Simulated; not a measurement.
Start of a relaxation of GaAs0.375P0.625 (zinc blende type, (001) cell of 16 atoms) strained to GaAs (held in plane at the lattice of GaAs; the alloy is one fixed pattern in a 16-atom cell, repeated, and so ordered):

```
CELL_PARAMETERS angstrom
      8.12834     0.00000     0.00000
      0.00000     8.12834     0.00000
      0.00000     0.00000     5.48713
ATOMIC_POSITIONS crystal
  Ga 0.00000 0.00000 0.00000
  Ga 0.00000 0.50000 0.00000
  Ga 0.50000 0.00000 0.00000
  Ga 0.50000 0.50000 0.00000
  As 0.25000 0.00000 0.25000
  As 0.25000 0.50000 0.25000
  As 0.75000 0.00000 0.25000
  P  0.75000 0.50000 0.25000
  Ga 0.25000 0.25000 0.50000
  Ga 0.25000 0.75000 0.50000
  Ga 0.75000 0.25000 0.50000
  Ga 0.75000 0.75000 0.50000
  P  0.00000 0.25000 0.75000
  P  0.00000 0.75000 0.75000
  P  0.50000 0.25000 0.75000
  P  0.50000 0.75000 0.75000
```

Method: PBE (plane waves to 420 eV, PAW). No spin–orbit coupling. Its k-point mesh 4×4×6, Fermi–Dirac width 0.01 eV.

Held fixed: cell quantities a, b, angles; free forces relaxed under 0.015 eV/Å.

What does it relax into, and how much energy is released?

The energy falls by 0.137 eV, and the end has space group P-4m2, which the start had and the run cannot lower.

```
CELL_PARAMETERS angstrom
      8.12834     0.00000     0.00000
      0.00000     8.12834     0.00000
      0.00000     0.00000     5.46304
ATOMIC_POSITIONS crystal
  Ga 0.99854 0.00000 0.98894
  Ga 0.99422 0.50000 0.99754
  Ga 0.50146 0.00000 0.98894
  Ga 0.50578 0.50000 0.99754
  As 0.25000 0.00000 0.25000
  As 0.25000 0.50000 0.24948
  As 0.75000 0.00000 0.25052
  P  0.75000 0.50000 0.25000
  Ga 0.25000 0.25146 0.51106
  Ga 0.25000 0.74854 0.51106
  Ga 0.75000 0.25578 0.50246
  Ga 0.75000 0.74422 0.50246
  P  0.99810 0.25190 0.75000
  P  0.99810 0.74810 0.75000
  P  0.50190 0.25190 0.75000
  P  0.50190 0.74810 0.75000
```
